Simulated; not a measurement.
## BaHfO3: response to strain

Take BaHfO3 in the cubic perovskite structure (space group Pm-3m, No. 221; a = 4.1575 Å) as the base. Axes: x, y, z lie along the cube axes.

Strains are applied to the cell and any free atomic positions relax; under biaxial strain the out-of-plane vector relaxes too.

The values are results of PBEsol (PAW, without spin-orbit coupling), not measurements.

| biaxial strain, plane normal [001], relaxed out of plane (%) | out-of-plane strain (%) |
|---|---|
| 0 | 0.00 |
| 0.6 | -0.28 |
| 1.2 | -0.56 |
| 1.8 | ? |
| 2.4 | -1.07 |
| 3 | -1.32 |

**Question.** Fit ε⊥ = −νε + γε² (strains in %) to the rows shown and predict the withheld row.

**Answer.** Least squares on the printed values gives ν = 0.48 (the biaxial Poisson response) and γ = 0.013 (largest residual 0.00 %); this predicts -0.82 %, and the run gives -0.82 %, in agreement.

No phonon test of stability was made.
